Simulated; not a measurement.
KNbO3 (Pm-3m), PBEsol with spin-orbit coupling, rigid bands: N_c = 2.60e19 cm⁻³ at 300 K and an electron conductivity mass of 0.456 mₑ.

For 1e16 electrons per cm³ at 300 K, place the Fermi level, estimate the Seebeck coefficient of a parabolic band with constant τ, and give mobility and conductivity for τ = 10 fs.

The level lies k_BT ln(N_c/n) = 0.203 eV below the conduction-band minimum. S ≈ −(k_B/e)[ln(N_c/n) + 5/2] = -893 μV/K, against -939 μV/K from the full bands (mean over directions). μ = eτ/m = 38.6 cm²/(V·s) and σ = neμ = 0.0618 S/cm. τ is assumed, not computed.

Band transport and this doping are assumed; polarons and phonon drag are left out.

KNbO3 (Pm-3m): a high-temperature phase held by its symmetry.
